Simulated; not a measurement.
**Several settings converged on N₂ (P2_13, 8 atoms in the cell)**

```
CELL_PARAMETERS angstrom
      5.78602     0.00000     0.00000
      0.00000     5.78602     0.00000
      0.00000     0.00000     5.78602
ATOMIC_POSITIONS crystal
  N  0.06390 0.06390 0.06390
  N  0.43610 0.93610 0.56390
  N  0.56390 0.43610 0.93610
  N  0.93610 0.56390 0.43610
  N  0.95414 0.95414 0.95414
  N  0.54586 0.04586 0.45414
  N  0.45414 0.54586 0.04586
  N  0.04586 0.45414 0.54586
```

Base method: LDA (PW92), default PAW files made with PBE (plane waves).

Base settings: basis.ecutwfc = 420 eV; kpoints.mp_grid.grid = 5 5 5; hamiltonian.xc = lda; hamiltonian.pseudopotentials = {kind: paw} (the program's default PAW files); scf.occupations.method = fixed.

Core times come from one kind of shared machine, to one figure; runs under 30 s give none.

**Zone-centre phonons against the cutoff**

In this ladder: phonons.method = dfpt; phonons.dielectric = true; phonons.rigid_motions = translations.

The mesh stays at the base's, so the ladder's end is converged at best in this setting alone.

Frequencies are those of the unrelaxed cell, without the LO-TO term of polar crystals.

Only quantities that move along the ladder and can be compared are tabulated.

```csv
basis.ecutwfc,highest zone-centre frequency (cm⁻¹),lowest optical frequency (cm⁻¹),core time / last (rough)
210 eV,2431.5,55.1,0.2
250 eV,2296.5,-9.3,0.2
295 eV,2293.0,10.0,0.3
355 eV,2320.9,16.1,0.3
420 eV,2329.6,5.5,0.4
630 eV,2327.9,8.4,1
```

Coarsest basis.ecutwfc that holds the highest zone-centre frequency within 5 cm⁻¹ of the last step, with all finer ones: 420 eV, at about 0.4 of the last step's time; the step before is off by 7.0 cm⁻¹.

The lowest optical frequency is not settled: from 295 eV up it still moves between 5.5 and 16.1 cm⁻¹, which is as much as its own size. The negative value at 250 eV stands for an imaginary frequency.

**The force threshold of a relaxation**

On N2 (R3, 8 atoms in the cell): one atom moved by 0.15 angstrom.

In this ladder: relax = atoms.

The mesh stays at the base's, so the ladder's end is converged at best in this setting alone.

Only quantities that move along the ladder and can be compared are tabulated.

```csv
relax.f_tol,free energy less the last step's (meV/atom),largest force left (eV/Å),relaxation steps,core time / last (rough)
0.2 eV/Å,0.58,0.0941,4,0.09
0.05 eV/Å,0.54,0.0415,5,0.1
0.02 eV/Å,0.44,0.0258,10,0.2
0.005 eV/Å,0.43,0.0005,17,0.3
0.001 eV/Å,0.00,0.0010,49,1
```

The threshold is held against single force components, while the table gives the length of the largest force, which can therefore lie above it, as at 0.02 eV/Å.

Coarsest relax.f_tol that holds the free energy within 0.5 meV/atom: not settled: the last two steps still differ by 0.43 meV/atom, over half the tolerance, so the ladder does not show it. Leftover forces alone don't explain this: the run at 0.005 eV/Å ended with smaller forces than the last one, yet higher in energy. On so flat an energy surface, small forces don't prove that the lowest structure nearby was reached.

Two neighbours can agree and both be off: 0.2 eV/Å and 0.05 eV/Å differ by 0.04 meV/atom in the free energy, yet lie about 0.54 meV/atom from the last step.

On the base run: the starting cell comes from a database of computed structures (which also holds hypothetical and non-ambient phases and stackings), without a prior relaxation at this level. Its lattice was rescaled by up to half a per cent.

Keys are those of the program.
